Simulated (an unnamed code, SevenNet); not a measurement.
# Equilibrium lattice constant a of CsCl-type AuZn (cubic form, which distorts at low temperature) at several levels of theory

No measured value is used here.

```json
[
 {"level (code)": "SevenNet-l3i5", "value (Å)": "3.193"},
 {"level (code)": "LDA (unnamed code)", "value (Å)": "3.096"},
 {"level (code)": "PBE (unnamed code)", "value (Å)": "[?]"},
 {"level (code)": "rVV10 (unnamed code)", "value (Å)": "3.212"},
 {"level (code)": "r²SCAN+SOC (unnamed code)", "value (Å)": "[?]"},
 {"level (code)": "r²SCAN-D4 (unnamed code)", "value (Å)": "[?]"},
 {"level (code)": "r²SCAN+rVV10 (unnamed code)", "value (Å)": "3.132"},
 {"level (code)": "PBE0 (unnamed code)", "value (Å)": "3.169"},
 {"level (code)": "r²SCAN0 (unnamed code)", "value (Å)": "3.147"},
 {"level (code)": "r²SCANh (unnamed code)", "value (Å)": "3.149"},
 {"level (code)": "Hartree–Fock (unnamed code)", "value (Å)": "3.299"}
]
```

Complete the blanks.


- PBE (unnamed code), value (Å): 3.186
- r²SCAN+SOC (unnamed code), value (Å): 3.143
- r²SCAN-D4 (unnamed code), value (Å): 3.136

Density-functional levels without +SOC have no spin–orbit coupling. LDA, PBE, rVV10, r²SCAN+SOC, r²SCAN-D4, r²SCAN+rVV10, PBE0, r²SCAN0, r²SCANh, Hartree–Fock: symmetry holds this phase in the static calculation, where it need not be a minimum. Hartree–Fock, which leaves out electron correlation, gives the largest cell of these levels. Cutoffs and k meshes differ between the levels. The unnamed code's density-functional and Hartree–Fock values are scalar-relativistic unless marked +SOC, with PAW data made under PBE.

Machine-learned potentials (SevenNet-l3i5) are trained on DFT data: a solid inside that data is no test of them.
